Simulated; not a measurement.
Zr on a cation site across 6 hosts. Level of theory: PBE, PAW (plane waves to 420 eV). Charged cells are image-corrected; levels hold to tenths of an eV, spin–orbit coupling is left out, only levels at least 0.1 eV inside the gap count, hosts with a level within 0.25 eV of an edge are left out, and each defect is the lowest state found from one start.

```
host                           site at the start      sites, k-points  gap (eV)  localised charge states  levels above the VBM (eV)
-----------------------------  -----------------  -------------------  --------  -----------------------  -------------------------
metastable zinc-blende AlN           the Al site    64, 2×2×2 shifted      3.31                       +1        none; +1 throughout
wurtzite AlN                         the Al site    96, 2×2×2 shifted      4.03                    +1, 0                (+1/0) 3.72
beta Si3N4                           the Si site    84, 2×2×2 shifted      4.25                    0, −1                (0/−1) 3.63
alpha quartz                         the Si site  72, 2×2×2 Γ-centred      5.68                        0         none; 0 throughout
beta Ga2O3                        the Ga(2) site   120, 2×2×2 shifted      2.01                       +1        none; +1 throughout
metastable alpha cristobalite        the Si site    96, 2×2×2 shifted      5.51                        0         none; 0 throughout
```

The lowest level as a share of the gap: beta Si3N4: 3.63 / 4.25 = 0.85; wurtzite AlN: 3.72 / 4.03 = 0.92. No level in metastable zinc-blende AlN, alpha quartz, beta Ga2O3, metastable alpha cristobalite.
